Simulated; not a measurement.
Start from C in the graphite type structure (space group P6_3/mmc, No. 194; a = 2.458 Å, c = 6.563 Å). Axes: x lies along a and z along c of the hexagonal cell.

Modification: the symmetric strain tensor [0.0073 0.0043 -0.0020; 0.0043 0.0021 -0.0061; -0.0020 -0.0061 0.0123]; the atoms relax in the strained cell.

Levels (PAW): PBEsol-D3(BJ) (420 eV, spin-orbit coupling left out); r2SCAN (500 eV, no spin-orbit coupling); HSE06 (420 eV, spin-orbit coupling left out); PBEsol+SOC (420 eV, noncollinear with spin-orbit coupling).

One geometry, relaxed with PBEsol-D3(BJ), under each level:

```tsv
level	band gap	lowest conduction level above the VBM at special points
PBEsol-D3(BJ)	under 0.05 eV	U 1.49 eV; X 1.50 eV; Z 1.51 eV; T 1.58 eV
r2SCAN	(withheld)	(withheld)
HSE06	(withheld)	(withheld)
PBEsol+SOC	(withheld)	U 1.49 eV; X 1.50 eV; Z 1.51 eV; T 1.58 eV
```

Task: Give the withheld r2SCAN, HSE06 and PBEsol+SOC results.

Result: 
- r2SCAN, band gap: under 0.05 eV
- r2SCAN, lowest conduction level above the VBM at special points: U 1.63 eV; X 1.64 eV; Z 1.65 eV; T 1.73 eV
- HSE06, band gap: under 0.05 eV
- HSE06, lowest conduction level above the VBM at special points: U 1.90 eV; X 1.91 eV; Z 1.93 eV (T not listed)
- PBEsol+SOC, band gap: under 0.05 eV

Higher levels are single points at the geometry relaxed with the first level. HSE06 gaps are upper bounds (no full band path). Differences between runs with and without spin-orbit coupling are approximate. Each relaxation kept the symmetry of its starting cell; stability was not tested. Graphite is a semimetal; the small gaps found here come from sampling the bands at a finite set of k-points. k-point labels follow each cell's own Brillouin zone.
